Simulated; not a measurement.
# Competing hops of O vacancy in Nb2O5 (C2/c), charge state +2

System: O vacancy in Nb2O5 (C2/c) (charge state +2). Calculation: PBE, PAW (plane waves to 420 eV).

Cell of 112 host sites held at the relaxed PBE lattice; the Γ point alone; Fermi-Dirac width 0.01 eV, spin-restricted; finite-size errors left in. Static, classical nuclei. The charge state is imposed; whether it is stable for some Fermi level was not computed. Forms of the defect that were not tried may lie lower.

Barriers: single points on a 2×2×2 k-point mesh shifted by half a step at the bands' geometries.

```csv
Route,Start site over the lowest site run (eV),Hop (Å),Forward barrier (eV),Backward barrier (eV),Neighbours at the start,Neighbours at the saddle,Saddle order,"Forward, on the band's own sampling (eV)"
a nearby O atom hops onto the vacant site,0.56,2.16,0.32,0.88,"Nb at 1.85, Nb at 2.02 Å","Nb at 1.94, Nb at 2.32, Nb at 2.37; O at 2.45, O at 2.46 Å",not checked,0.34
a nearby O atom hops onto the vacant site,0.56,2.68,0.42,0.98,"Nb at 1.82, Nb at 2.10 Å",Nb at 1.77 Å,not checked,0.41
a nearby O atom hops onto the vacant site,0.56,2.32,0.46,1.02,"Nb at 1.84, Nb at 2.03 Å","Nb at 1.93, Nb at 2.28, Nb at 2.47; O at 2.46, O at 2.50 Å",not checked,0.45
a nearby O atom hops onto the vacant site,0.56,2.72,0.55,0.55,"Nb at 1.99, Nb at 2.17, Nb at 2.25; O at 2.55, O at 2.57 Å",2 Nb at 1.90; 2 O at 2.41 Å,"not checked, on a symmetry element",0.58
a nearby O atom hops onto the vacant site,0.56,2.68,0.74,1.30,"Nb at 1.81, Nb at 2.11 Å",Nb at 1.82 Å,not checked,0.74
```

Paths come from nudged elastic bands with a climbing image. Of the routes that converged and passed our checks, the lowest saddle point lies 0.88 eV above the lowest of the sites run (a nearby O atom hops onto the vacant site); other sites, such as split forms, and other routes may lie lower. A band can be held on a symmetry element, so unchecked saddle points there may be too high.

The whole set of runs took around 7 core-hours (rough).
